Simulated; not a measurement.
# Convergence study of the plane-wave cutoff for CuZn (P4mm, 2 atoms in the cell)

```yaml
crystal:
  lattice:
    - [2.94115, 0.00000, 0.00000]
    - [0.00000, 2.94115, 0.00000]
    - [0.00000, 0.00000, 2.94115]
  atoms:
    - { symbol: Zn, position: [0.50000, 0.50000, 0.51700] }
    - { symbol: Cu, position: [0.00000, 0.00000, 0.00000] }
```

Method: PBE, PAW files (plane waves).

Base settings: basis.ecutwfc = 420 eV; kpoints.mp_grid.grid = 11 11 11; hamiltonian.xc = pbe; hamiltonian.pseudopotentials = {kind: paw} (the program's default PAW files); scf.occupations.method = gaussian; scf.occupations.width = 0.1 eV.

The second cell is the first with its lattice scaled by 0.98.

The mesh stays at the base's, so the ladder's end is converged at best in this setting alone.

The first pressure column holds the program's estimate of the finite-basis (Pulay) stress, which hides part of the cutoff error; the other is without it.

Only quantities that move along the ladder and can be compared are tabulated.

The count of work is k-points × plane waves × bands × iterations; it is no time. 

The starting cell has typed, rounded lattice constants, without a prior relaxation at this level. Its lattice was rescaled by up to half a per cent. One atom was moved a little off its site on purpose. Spin polarisation is off.

```tsv
basis.ecutwfc	free energy less the last step's (meV/atom)	energy of the compressed cell less the first (meV/atom)	pressure (GPa)	pressure without the Pulay estimate (GPa)	largest difference of a force vector from the last step's (eV/Å)	count of work / last
145 eV	67114.11	77.44	217.58	-3135.25	0.888	0.060
170 eV	25045.37	249.77	14.84	-1308.09	1.373	0.073
190 eV	12143.28	-10.81	-1.38	-697.03	0.167	0.071
210 eV	5892.09	52.67	3.77	-374.90	0.137	0.086
230 eV	2822.99	47.46	8.63	-200.20	0.117	0.098
250 eV	1275.83	44.16	5.87	-102.12	0.050	0.11
295 eV	175.52	38.03	4.30	-17.34	0.007	0.12
335 eV	19.99	34.67	3.01	0.05	0.004	0.20
380 eV	5.11	32.73	2.76	2.60	0.001	0.23
420 eV	3.61	32.61	2.72	2.57	0.000	0.26
460 eV	1.90	32.57	2.72	2.58	0.000	0.32
505 eV	0.79	32.54	2.71	2.66	0.000	0.37
565 eV	0.43	32.48	2.70	2.69	0.000	0.40
630 eV	0.27	32.46	2.70	2.69	0.000	0.50
735 eV	0.16	32.45	2.69	2.69	0.000	0.64
840 eV	0.08	32.45	2.69	2.69	0.000	0.73
1010 eV	0.00	32.45	2.69	2.69	0.000	1.0
```

Coarsest basis.ecutwfc that holds the energy of the compressed cell less the first within 2 meV/atom of the last step, with all finer ones: 380 eV, at 0.23 of the last step's count of work; the step before is off by 2.2 meV/atom.

Coarsest basis.ecutwfc that holds the pressure within 0.05 GPa of the last step, with all finer ones: 420 eV, at 0.26 of the last step's count of work; the step before is off by 0.06 GPa.

State of the free energy at the end of the ladder: still drifting one way, by 0.16 meV/atom over the last two steps, so the last step is no safe reference.

The energy difference between the two cells stays within 1 meV/atom of the last step's from 380 eV on, the total only from 505 eV on: much of the error is common to both cells and cancels.

At the lowest cutoff the pressure without the Pulay estimate lies 3140 GPa under the last step's, the usual sign of Pulay stress in an incomplete plane-wave basis.

Keys are those of the program.
